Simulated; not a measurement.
# A computed series for KTaO3: response to strain

The reference is KTaO3 in the cubic perovskite structure (space group Pm-3m, No. 221; a = 3.9853 Å). Axes: x, y, z lie along the cube axes.

Strains are applied to the cell and any free atomic positions relax; under biaxial strain the out-of-plane vector relaxes too.

Level of theory: PBEsol (PAW, no spin-orbit coupling).

Candidates:
(a) biaxial strain +1.00 %, plane normal [111], relaxed out of plane
(b) biaxial strain +2.00 %, plane normal [111], relaxed out of plane
(c) biaxial strain +0.50 %, plane normal [111], relaxed out of plane
(d) biaxial strain +1.50 %, plane normal [111], relaxed out of plane
(e) biaxial strain +2.50 %, plane normal [111], relaxed out of plane

### Question
Order them by out-of-plane strain, highest first.

### Answer
(c) biaxial strain +0.50 %, plane normal [111], relaxed out of plane (-0.40 %), (a) biaxial strain +1.00 %, plane normal [111], relaxed out of plane (-0.80 %), (d) biaxial strain +1.50 %, plane normal [111], relaxed out of plane (-1.18 %), (b) biaxial strain +2.00 %, plane normal [111], relaxed out of plane (-1.55 %), (e) biaxial strain +2.50 %, plane normal [111], relaxed out of plane (-1.92 %)

Whether these cells are dynamically stable was not tested.
